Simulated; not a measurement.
Structures of equal composition on the (0001) surface of 4H silicon carbide (Si plane on top): (√3x√3)R30° B adatom at H3; (√3x√3)R30° B adatom at T4. The slabs share one bottom face, and each structure is named by its start. These are constructed structures in small cells; real faces may alloy, dewet or reconstruct in larger ones, and not all known structures of the face are among them. Slabs of about 10 Å with all that they carry, Fermi-Dirac smearing of 0.025 eV. Bottom of the slabs: H caps. Relaxed from the named starts with such symmetry as they have, on meshes of like density; energies extrapolated to zero smearing; no spin-orbit coupling, no U. Spin-polarised runs, if any, are marked in brackets, and their order is one that fits the cell; the others ran without spin. Where a second, spin-polarised start was run, the lower counts.

Host crystal: 4H silicon carbide, with a band gap (PBE, scalar-relativistic without spin-orbit coupling).

Level of theory: PBE (plane waves to 420 eV, PAW).

Put the candidates in order of energy per 1x1 cell, lowest first, for PBE.

(√3x√3)R30° B adatom at T4 (0.000 eV, gap 2.42 eV on the mesh), (√3x√3)R30° B adatom at H3 (0.557 eV, gap 1.21 eV on the mesh)
